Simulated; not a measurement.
HfSi2 (C49 type, Cmcm, No. 63, 6 atoms in the cell): properties by level of theory

```
level (code)         equilibrium volume per atom (Å³/atom)  formation enthalpy (eV/atom)
-------------------  -------------------------------------  ----------------------------
PBE                                         16.38                           [?]
PBEsol                                        [?]                        -0.664
PBE-D3(BJ)                                    [?]                        -0.668
```

Task: Complete the blanks.

Result: 
- PBE, formation enthalpy (eV/atom): -0.563
- PBEsol, equilibrium volume per atom (Å³/atom): 15.87
- PBE-D3(BJ), equilibrium volume per atom (Å³/atom): 15.80

Caveats: the relaxation could not lower the start's symmetry, so the cell can be a saddle point above a distorted one (PBEsol, PBE-D3(BJ)). The program's density-functional and Hartree–Fock values are scalar-relativistic unless marked +SOC, with PAW data made under PBE.

Static lattice: no zero-point or thermal effects.

C49 is the known structure of HfSi2. Formation enthalpies are taken against hcp Hf and diamond-type Si at the same level.
